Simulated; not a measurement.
**A computed series for MgSe: response to strain**

Consider MgSe in the rock salt structure (space group Fm-3m, No. 225; a = 5.5080 Å).

Strains are applied to the cell and any free atomic positions relax.

Level of theory: PBE, PAW, 420 eV (without spin-orbit coupling).

Notes on the quantities. energy relative to the base: free energy F.

| isotropic strain (%) | energy relative to the base (meV/atom) |
|---|---|
| -3 | 35.3 |
| -2 | 15.2 |
| -1 | 3.7 |
| -0.5 | 0.9 |
| 0 | 0.0 |
| 0.5 | 0.9 |
| 1.5 | 7.6 |
| 2.5 | ? |
| 3 | 29.1 |

### Question
Fit ΔE = Aε² + Bε³ (ε in %) to the rows shown and predict the withheld row.

### Answer
Least squares on the printed values gives A = 3.58 and B = -0.11 meV/atom (largest residual 0.1 meV/atom); this predicts 20.6 meV/atom, and the run gives 20.5 meV/atom, in agreement.

Whether these cells are dynamically stable was not tested.
